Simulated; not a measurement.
ZnS under load (space group R3m), the program with r2SCAN with spin-orbit coupling, rigid bands. Condition of this run: biaxial stress in (111) of -2 GPa (compression positive) (the target of the relaxation). Band gap 2.62 eV, N_c = 2.22e18 cm⁻³ and N_v = 2.21e19 cm⁻³ at 300 K, direction-averaged conductivity masses of 0.205 mₑ (electrons) and 0.642 mₑ (holes). The holes are far lighter along [111] than in the (111) plane. Take k_BT = 0.02585 eV.

Q: Find the intrinsic carrier density and the intrinsic Fermi level.

A: n_i = √(N_c N_v) exp(−E_g/2k_BT) = 7.00e18 × exp(−50.67) = 6.9e-4 cm⁻³. The level lies (k_BT/2) ln(N_v/N_c) = 30 meV from mid-gap (positive towards the conduction band). Each 0.1 eV added to the gap lowers n_i by a factor of 6.9. r2SCAN underestimates the gap of ZnS, so the real n_i is lower by orders of magnitude.

Q: What thermal injection velocity √(2k_BT/πm) limits a ballistic channel?

A: 1.19e7 cm/s for electrons and 6.71e6 cm/s for holes, a ratio of √(m_h/m_e) = 1.77, for dilute carriers with the averaged masses. Holes would be faster than this along [111] and slower in the (111) plane.

Q: A film of it is 3 nm thick. Estimate the confinement energies in an infinite well.

A: ħ²π²/(2m t²) = 0.376 eV·nm²/(m/mₑ × t²) gives 204 meV for electrons and 65.1 meV for holes, so the gap would widen to about 2.89 eV with the averaged masses. In a (111) film the holes at the band edge are lighter along the normal, so their confinement energy would be larger. Finite barriers and nonparabolic bands lower this, and with several valleys or bands the heaviest mass along the normal sets the lowest level, not this average.

Rigid bands with the computed gap; masses take one relaxation time for all states. Geometry: cell and atoms relaxed with PBEsol.
